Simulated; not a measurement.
Sn_C in diamond: one set of geometries, relaxed with PBE, evaluated (PAW, plane waves to 420 eV, 500 eV under r2SCAN) with PBE, r2SCAN.

Cell and caveats: 64-site cell; 2×2×2 shifted k-points; start: the C site; no spin–orbit coupling; finite-size errors of tenths of an eV; flagged in the runs: a doubtful potential alignment.

```csv
quantity,PBE,r2SCAN
host gap (eV),4.13,4.34
ε(+1/0) above the VBM (eV),not bound,not settled
"neutral formation energy against graphite, beta tin (eV)",13.74,13.65
```

PBE narrows the gap by 0.21 eV against r2SCAN, the highest level run.

"Not bound" means that the carrier spreads over host band states in this cell; a shallow level, bound over tens of ångströms, can't be resolved here.

The program is a first-principles code.
